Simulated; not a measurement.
A computed series for TiNi: pressure series

Start from TiNi in the CsCl type structure (space group Pm-3m, No. 221; non-magnetic; a cell from a computed database, its experimental status unchecked).

```
TiNi
1.0
    2.97051     0.00000     0.00000
    0.00000     2.97051     0.00000
    0.00000     0.00000     2.97051
Ti Ni
1 1
Direct
  0.50000   0.50000   0.50000
  0.00000   0.00000   0.00000
```

Cell and atoms are relaxed at each pressure.

Method: PBEsol (PAW; 420 eV plane waves; no SOC).

Notes on the quantities. enthalpy: H = E + PV relative to the base's energy.

| case | enthalpy | volume per atom |
|---|---|---|
| base | – | 13.11 Å³ |
| pressure −2 GPa | -0.16 eV/atom | 13.26 Å³ |
| pressure −1 GPa | -0.08 eV/atom | 13.18 Å³ |
| pressure 0.3 GPa | +0.02 eV/atom | 13.08 Å³ |
| pressure 0.7 GPa | +0.06 eV/atom | 13.06 Å³ |
| pressure 1.5 GPa | +0.12 eV/atom | 13.00 Å³ |
| pressure 3 GPa | +0.24 eV/atom | 12.89 Å³ |
| pressure 5 GPa | +0.40 eV/atom | 12.76 Å³ |
| pressure 7.5 GPa | +0.60 eV/atom | 12.60 Å³ |
| pressure 10 GPa | +0.80 eV/atom | 12.45 Å³ |

Load acts through the strain it causes; cell and atoms are relaxed under it. No phonon test of stability was made. Competing high-pressure phases were not computed. Seeded moments were not kept for the base. All final runs are without spin polarisation.
